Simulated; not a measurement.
**Unnamed-code run on Na (P6_3/mmc, 4 atoms in the cell): self-consistent single point**

Method: RPBE, default PAW files made with PBE (plane waves; the unnamed code).

Input as run:

Unnamed-code input:
```yaml
crystal:
  lattice:
    - [3.787335, 0.000000, 0.000000]
    - [-1.893667, 3.279928, 0.000000]
    - [0.000000, 0.000000, 12.185774]
  atoms:
    - { symbol: Na, position_ang: [0.000000, 0.000000, 0.000000] }
    - { symbol: Na, position_ang: [0.000000, 0.000000, 6.092887] }
    - { symbol: Na, position_ang: [-0.000002, 2.186620, 3.046444] }
    - { symbol: Na, position_ang: [1.893670, 1.093308, 9.139330] }
basis:
  ecutwfc: 420.0
kpoints:
  mp_grid: { grid: [8, 8, 3] }
hamiltonian:
  xc: rpbe
  pseudopotentials: { kind: paw }
scf:
  occupations: { method: methfessel_paxton, width: 0.272 }
output:
  forces: true
  eigenvalues: true
  stress: true
```

Output, abridged:

```
WARN the atoms were moved onto the symmetric positions of the space group found under crystal.symmetry.tolerance 1.0e-5 (fractional …
WARN dft: RAYON_NUM_THREADS=1 ignored (pool sized by the plan → 1); use --threads N
Pseudopotentials: kind: paw
Pseudopotential: Na, paw, valence charge 9
Crystal: 4 atoms, lattice volume = 151.374 Å³
Basis set: ecut = 420 eV, 2981 PW (Γ), exchange–correlation on 54×54×180 points (8 copies of the dense FFT grid, shifted against one another)
Bands: 22, of which v1, the nominal top of the filled ones, is band 18 counted from 1 (17 counted from 0)
Symmetry: 24 space group operations
Space group: P63/mmc (ITA 194), of the structure as read, at distance tolerance 5.3e-5 Å
k-points: 20 of 192
PAW frozen core: Na, regenerated for the run's functional, and the local potential with it
Initial density: superposition of atomic densities (neutral atoms: chi_scale 0, normalization atom), corrected by the library's trained network
Initial wavefunctions: pseudopotential atomic-orbital guess
Eigensolver: davidson
Functional: x = rpbe, c = pbe(β = 0.06672455060314922)
SCF iter   1: F=—  HF=-5956.412601 eV  |F-HF|=—  |Δ(HF+E_count)|=         —  Δρ=2.25e-3  dr2=3.55e-3  ethr=1.77e-3  ⟨swp⟩=4.5  Hψ=1603  notcnv=0
all-band conjugate gradients solve this SCF's bands
preconditioner: auto → Resta (q_TF=auto, 2.148 Å⁻¹)
SCF iter   2: F=—  HF=-5956.410138 eV  |F-HF|=—  |Δ(HF+E_count)|=   2.46e-3  S|Δr|=    0.00e0  Δρ=4.87e-4  dr2=3.17e-4  ethr=9.86e-6  ⟨swp⟩=2.0  Hψ=963  notcnv=0
SCF iter   3: F=—  HF=-5956.410391 eV  |F-HF|=—  |Δ(HF+E_count)|=   2.53e-4  S|Δr|=    0.00e0  Δρ=2.51e-4  dr2=1.02e-4  ethr=8.80e-7  ⟨swp⟩=1.0  Hψ=440  notcnv=0
SCF iter   4: F=—  HF=-5956.410474 eV  |F-HF|=—  |Δ(HF+E_count)|=   8.24e-5  S|Δr|=    0.00e0  Δρ=3.50e-5  dr2=2.98e-6  ethr=2.83e-7  ⟨swp⟩=1.8  Hψ=482  notcnv=0
SCF iter   5: F=—  HF=-5956.410489 eV  |F-HF|=—  |Δ(HF+E_count)|=   1.58e-5  S|Δr|=    0.00e0  Δρ=7.79e-6  dr2=3.86e-8  ethr=2.78e-10  ⟨swp⟩=4.0  Hψ=2140  notcnv=0
SCF iter   6: F=-5956.410489 eV  HF=-5956.410489 eV  |F-HF|=4.24e-10  |Δ(HF+E_count)|=   2.10e-9  S|Δr|=    0.00e0  Δρ=2.62e-6  dr2=5.40e-9  ethr=1.07e-10  ⟨swp⟩=2.0  Hψ=1380  notcnv=0
SCF 1 converged in 6 iterations: F = -5956.410489 eV  dr2 = 5.40e-9
SCF converged after 6 iterations
Stability not checked (fill_not_monotonic)
Free energy (F): -5956.410489 eV
Harris-Foulkes:  -5956.410489 eV  (|F-HF|=4.24e-10)
Internal energy: -5956.412916 eV  (E = F + TS)
E sigma→0 (E₀):  -5956.411096 eV
Entropy (-TS):   0.002427 eV (0.607 meV/atom)
Fermi energy:    1.739387 eV
--- Per-component energies (eV) ---
  E_band       = -964.657248
  E_kinetic    = 480.835440
  E_local      = -5796.153691  (includes V_loc(G=0)·N_el)
  E_nonlocal   = 458.990758
  E_hartree    = 2123.258401
  E_xc         = -154.941213
  E_vxc        = -197.687185  (∫ρ·V_xc dr)
  E_paw        = -1061.585729  (= ΣΔE_a)
  E_vpaw       = -157.158018  (= ΣTr[D̂ρ^β])
  E_aug_tail   = -0.000143  (compensation charges beyond the density's cutoff)
  E_ewald      = -2006.716663
  E_core_change = -0.100074  (= ΣΔE_core)
  E_smearing   = 0.002427  (= −TS)
  E_closure    = 0.000000  (closes the sum)
  Σ components = -5956.410489   (vs F -5956.410489, Δ=0.00e0)
--- Forces (eV/Å), atoms counted from 1 ---
  atom   1  Na    -0.00000000     0.00000000    -0.00000000
   [... zero for the other atoms too ...]
  max |Σ_I F_I| component: 3.61e-20 eV/Å
--- Stress (GPa, compression-positive) ---
        0.372377       0.000000       0.000000
       -0.000000       0.372377       0.000000
        0.000000       0.000000       0.235635
  P = ⅓ Tr σ = 0.3268 GPa (3.268 kbar)
  The stress holds the Pulay correction. Without it, at fixed plane waves, as pw.x and ABINIT print it: P = 0.3237 GPa
--- Band table (eV; the first three rows and the last of 20) ---
  k-point 0: bands = ["-51.3920", "-51.3913", "-51.3910", "-51.3903", "-23.1665", "-23.1501", "-23.1497", "-23.1373", "-23.1373", "-23.1349", "-23.1349", "-23.1348", "-23.1348", "-23.1331", "-23.1324", "-23.1324", "-1.4647", "-0.4301", "-0.4301", [...]
  k-point 1: bands = ["-51.3919", "-51.3916", "-51.3907", "-51.3904", "-23.1643", "-23.1582", "-23.1415", "-23.1370", "-23.1370", "-23.1361", "-23.1361", "-23.1354", "-23.1336", "-23.1336", "-23.1327", "-23.1327", "-1.3487", "-1.0024", "0.3608", [...]
  k-point 2: bands = ["-51.3918", "-51.3911", "-51.3909", "-51.3902", "-23.1649", "-23.1507", "-23.1503", "-23.1406", "-23.1384", "-23.1374", "-23.1372", "-23.1358", "-23.1358", "-23.1356", "-23.1338", "-23.1330", "-1.2399", "-0.2096", "-0.2096", [...]
  k-point 19: bands = ["-51.3902", "-51.3902", "-51.3899", "-51.3899", "-23.1589", "-23.1585", "-23.1566", "-23.1557", "-23.1509", "-23.1503", "-23.1486", "-23.1461", "-23.1440", "-23.1417", "-23.1403", "-23.1395", "2.6984", "2.7670", "3.0513", [...]
```

The run converged in 6 iterations.

The starting cell was generated: these elements placed on a structure prototype, without a prior relaxation; it need not be a known phase or ordering of this composition. The unnamed code's pressure includes its estimate of the finite-basis (Pulay) stress.
